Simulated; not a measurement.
Consider the energy of the free Nb(110) sheet (cell A) over Nb (bcc, Im-3m). Reaction: 2 Nb (bcc) → cell A. A negative value means that the right-hand side lies lower. The value is per atom of the right-hand side.

Cell A: a sheet of composition Nb2 laid out as a (110) plane of Nb (bcc, Im-3m), 2 atoms, oblique cell of 3.31 × 2.87 Å (7.8 Å²), symmetry Cmme, 2.1 Å thick under 16 Å of vacuum, in-plane vectors held at the crystal's; planes from bottom to top: Nb × 2; all atoms within 0.5 Å of the crystal's sites, so no reconstruction; a model cell; spin state with PBE: run without spin, k-point mesh 17×20×1.
```yaml
crystal:
  lattice:
    - [3.31152, 0.00000, 0.00000]
    - [1.65576, 2.34160, 0.00000]
    - [0.00000, 0.00000, 18.34160]
  atoms:
    - { symbol: Nb, position: [0.50000, 0.00000, 0.44203] }
    - { symbol: Nb, position: [0.00000, 0.00000, 0.55797] }
```

Reference: Nb (bcc, Im-3m), 1 atom in the cell, a perfect crystal on lattice vectors that match the other cells'; spin state with PBE: run without spin, k-point mesh 17×20×20 on the run's own vectors.

All numbers come from an electronic-structure code, plane waves with PAW, the program's default PAW set, cutoff 420 eV, 500 eV for r2SCAN. The structures are at rest with PBE, within the held lattices; other levels are single points on them. Neutral cells; Fermi-Dirac smearing of at most 0.10 eV in the solids, energies taken to zero width. The lattices are those relaxed with PBE or held as stated, so at other levels the solids can be strained, which adds to the spread. A dispersion term (D3(BJ), or D4 for r2SCAN) was computed beside these levels and is taken off wherever the name lacks it. Static lattices, no vibrational contributions. Cell A has symmetry Cmme and got no random move, so less symmetric positions, which may lie lower, weren't tried.

Task: Give the value at the level r2SCAN.

Result: 1087 meV/atom, for 2 Nb (bcc) → cell A.

Task: List the value at the remaining levels and say how far they part.

Result: 
```
Functional  value (meV/atom)  less r2SCAN
----------  ----------------  -----------
PBE                     1020          -67
```

The levels span 67 meV/atom, from PBE (1020) to r2SCAN (1087).
